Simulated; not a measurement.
Start of a relaxation of (GaSb)1/(InP)8 zinc blende (111) superlattice on GaSb:

```xyz
18
Lattice="4.3949 0.0000 0.0000 -2.1974 3.8061 0.0000 0.0000 0.0000 30.2421" Properties=species:S:1:pos:R:3 pbc="T T T"
Ga     0.0000     0.0000     0.0000
Sb     0.0000     0.0000     2.6901
In     0.0000     2.5374     3.5549
P      0.0000     2.5374     6.0539
In     2.1974     1.2687     6.8869
P      2.1974     1.2687     9.3858
In     0.0000     0.0000    10.2188
P      0.0000     0.0000    12.7177
In     0.0000     2.5374    13.5507
P      0.0000     2.5374    16.0496
In     2.1974     1.2687    16.8826
P      2.1974     1.2687    19.3815
In     0.0000     0.0000    20.2145
P      0.0000     0.0000    22.7134
In     0.0000     2.5374    23.5464
P      0.0000     2.5374    26.0453
In     2.1974     1.2687    26.8783
P      2.1974     1.2687    29.3773
```

Level of theory: PBE (plane waves to 420 eV, PAW). Scalar-relativistic, without spin–orbit coupling. Its k-point mesh 9×9×1, Fermi–Dirac width 0.01 eV.

Held fixed: cell quantities a, b, angles; free forces relaxed under 0.02 eV/Å.

Question: What does it relax into, and how much energy is released?

Answer: The energy falls by 0.445 eV, and the end has space group P3m1, which the start had and the run cannot lower.

```xyz
18
Lattice="4.3949 0.0000 0.0000 -2.1974 3.8061 0.0000 0.0000 0.0000 30.6158" Properties=species:S:1:pos:R:3 pbc="T T T"
Ga     0.0000     0.0000    -0.2021
Sb     0.0000     0.0000     2.4868
In     0.0000     2.5374     3.6340
P      0.0000     2.5374     6.2031
In     2.1974     1.2687     6.9880
P      2.1974     1.2687     9.5720
In     0.0000     0.0000    10.3564
P      0.0000     0.0000    12.9399
In     0.0000     2.5374    13.7218
P      0.0000     2.5374    16.3061
In     2.1974     1.2687    17.0871
P      2.1974     1.2687    19.6721
In     0.0000     0.0000    20.4521
P      0.0000     0.0000    23.0380
In     0.0000     2.5374    23.8169
P      0.0000     2.5374    26.4033
In     2.1974     1.2687    27.1813
P      2.1974     1.2687    29.7794
```
